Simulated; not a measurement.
Take InSb in the zinc blende structure (space group F-43m, No. 216; a = 6.4497 Å) as the base. Axes: x, y, z lie along the cube axes.

Calculations: plane-wave PAW DFT at the LDA level (unnamed code 420 eV), no spin-orbit coupling.

Strains are applied to the cell and any free atomic positions relax.

One change was made to it. Results:

The energy hardly moves; the pressure (mean of the normal stresses, compression positive) goes from zero to -0.2 GPa; the shortest interatomic distance increases by 0.0047 Å to 2.797 Å.

Problem. What was done to the base?
A) uniaxial strain ε_zz = −1.00 %
B) uniaxial strain ε_zz = +0.50 %
C) uniaxial strain ε_zz = +1.50 %

Solution. B, uniaxial strain ε_zz = +0.50 %. For comparison, the shortest interatomic distance in the other runs: uniaxial strain ε_zz = −1.00 % gives 2.784 Å; uniaxial strain ε_zz = +1.50 % gives 2.807 Å.

No phonon test of stability was made. All final runs are without spin polarisation. Gaps under 0.05 eV, about the width of the smearing, are given as zero.
